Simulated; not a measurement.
Response to strain in Rh

Start from Rh in the fcc (Cu type) structure (space group Fm-3m, No. 225; a = 3.802 Å; relaxed with 0.1 eV smearing). Axes: x, y, z lie along the cube axes.

Strains are applied to the cell and any free atomic positions relax; under biaxial strain the out-of-plane vector relaxes too.

Level of theory: Kohn–Sham DFT with the r2SCAN functional, run with PAW and 500 eV plane waves, no SOC.

Candidates:
(a) biaxial strain +0.50 %, plane normal [001], relaxed out of plane
(b) biaxial strain +2.00 %, plane normal [001], relaxed out of plane
(c) biaxial strain +1.50 %, plane normal [001], relaxed out of plane
(d) biaxial strain +3.00 %, plane normal [001], relaxed out of plane

**Question.** Order them by out-of-plane strain, highest first.

**Answer.** (a) biaxial strain +0.50 %, plane normal [001], relaxed out of plane (-0.45 %), (c) biaxial strain +1.50 %, plane normal [001], relaxed out of plane (-1.34 %), (b) biaxial strain +2.00 %, plane normal [001], relaxed out of plane (-1.78 %), (d) biaxial strain +3.00 %, plane normal [001], relaxed out of plane (-2.67 %)

Whether these cells are dynamically stable was not tested. The final runs are not spin-polarised. Rh lies near a magnetic instability that expansion can trigger; it was not tested.
